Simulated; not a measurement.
The parent structure is C in the diamond structure (space group Fd-3m, No. 227).

```
CELL_PARAMETERS angstrom
      0.00000     1.77690     1.77690
      1.77690     0.00000     1.77690
      1.77690     1.77690     0.00000
ATOMIC_POSITIONS crystal
  C  0.50000 0.50000 0.50000
  C  0.75000 0.75000 0.75000
```

Cartesian axes are those of the cell as printed.

The values are results of PBEsol/PAW, without spin-orbit coupling, not measurements.

Before the change:

```
Quantity                            Result
---------------------  -------------------
Pressure                          0.0 kbar
Band gap                           4.03 eV
Smallest direct gap                5.57 eV
Valence-band top at Γ  0.00, 0.00, 0.00 eV
```

Modification: the cell is compressed by 0.87 % along y with no lateral relaxation; the atoms relax in the strained cell.

**Question.** Predict the new pressure, band gap, smallest direct gap and valence-band top at Γ.

**Answer.** The pressure (mean of the normal stresses, compression positive) goes from zero to 40.0 kbar; the band gap drops by 0.21 eV (4.03 eV → 3.82 eV); the smallest direct gap falls by 0.135 eV, from 5.57 eV to 5.44 eV; the valence-band top at Γ (three highest levels, from the VBM) becomes 0.00, -0.13, -0.13 eV (base: 0.00, 0.00, 0.00 eV).

No phonon test of stability was made.
